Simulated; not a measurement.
Rutile NiF2, treated with PBE0 (plane waves, PAW).

Numerical settings: plane-wave cutoff 500 eV, 6×6×8 k mesh (along the axes of the cell as run), gaussian smearing 0.02 eV, spin-polarised start, scalar-relativistic PAW data made under PBE.

Cell (relaxed with r²SCAN):

```cif
data_F4Ni2
_chemical_formula_sum 'Ni2 F4'
_space_group_name_H-M_alt 'P42/mnm'
_space_group_IT_number 136
_space_group_name_Hall '-P 4n 2n'
_cell_length_a 4.64188
_cell_length_b 4.64188
_cell_length_c 3.07965
_cell_angle_alpha 90.000
_cell_angle_beta 90.000
_cell_angle_gamma 90.000
loop_
_atom_site_label
_atom_site_type_symbol
_atom_site_symmetry_multiplicity
_atom_site_Wyckoff_symbol
_atom_site_fract_x
_atom_site_fract_y
_atom_site_fract_z
_atom_site_occupancy
Ni1 Ni 2 a 0.00000 0.00000 0.00000 1
F1 F 4 f 0.30363 0.30363 0.00000 1
```

What does this level give for the band gap?


band gap: 6.30 eV (on the SCF k mesh)

Note: the magnetic order was assumed, not searched for or taken from measurement; a magnet's gap depends somewhat on the PAW data; cell and atoms aren't relaxed at this level (pressure 2.0 GPa).

Static lattice: no zero-point or thermal effects.

Cost on a shared machine: roughly 16 core-minutes.

The program is a quantum-chemistry and plane-wave code.
